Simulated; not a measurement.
Consider a periodic stack without vacuum, hcp Ti (0 0 1) on 4H silicon carbide (0 0 1) (film strained to the substrate, faces as cut): substrate slab Si8C8, film Ti4, surface cells [[0, 1], [-1, 0]] and [[-1, -1], [0, -1]], film strained by +5.3 and +5.3 %, faces Si/C and Ti/Ti as cut (like faces can put a slab off its formula). Its start:

```yaml
crystal:
  lattice:
    - [3.09409, 0.00000, 0.00351]
    - [1.54704, 2.67956, 0.02494]
    - [-0.34556, 0.48715, 29.10598]
  atoms:
    - { symbol: Si, position: [0.94275, 0.04958, 0.10809] }
    - { symbol: Si, position: [0.00869, 0.98379, 0.28234] }
    - { symbol: Si, position: [0.30483, 0.35570, 0.19525] }
    - { symbol: Si, position: [0.58079, 0.74749, 0.02206] }
    - { symbol: C, position: [0.96473, 0.02955, 0.17313] }
    - { symbol: C, position: [0.03086, 0.96123, 0.34742] }
    - { symbol: C, position: [0.33568, 0.32421, 0.26048] }
    - { symbol: C, position: [0.60350, 0.72259, 0.08771] }
    - { symbol: Si, position: [0.04642, 0.94127, 0.45636] }
    - { symbol: Si, position: [0.06475, 0.91128, 0.63152] }
    - { symbol: Si, position: [0.38578, 0.26085, 0.54359] }
    - { symbol: Si, position: [0.70290, 0.62188, 0.36941] }
    - { symbol: C, position: [0.04844, 0.93271, 0.52136] }
    - { symbol: C, position: [0.06739, 0.90545, 0.69460] }
    - { symbol: C, position: [0.39341, 0.24944, 0.60838] }
    - { symbol: C, position: [0.70902, 0.61303, 0.43453] }
    - { symbol: Ti, position: [0.40834, 0.23256, 0.72538] }
    - { symbol: Ti, position: [0.83961, 0.64885, 0.80975] }
    - { symbol: Ti, position: [0.18701, 0.97578, 0.88332] }
    - { symbol: Ti, position: [0.22775, 0.43978, 0.96120] }
```

The start was prepared with a machine-learned potential, and the result is one local minimum, with the in-plane cell held and forces under 0.04 eV/Å; the film can end far from its bulk form.

Computed with PBE (plane waves to 420 eV, PAW). No spin–orbit coupling; the runs are not spin-polarised; PBE gaps are too small against experiment. Its k-point mesh 12×12×1, Fermi–Dirac width 0.05 eV.

Question: Predict the relaxed interface.

Answer: The interface area is 8.3 Å², the period is 29.48 Å and the gaps between the outermost planes at the two interfaces is 0.88 and 1.93 Å. The Si–Ti contacts across the interfaces within 1.22 times the sum of covalent radii is 6, mean 2.95 Å, the C–Ti contacts across the interfaces within 1.22 times the sum of covalent radii comes out as 3, mean 1.99 Å and the estimate of the barrier is withheld, since the two interfaces are unlike. The slope of the mean potential energy in the substrate is +3.2 MV/cm × e.
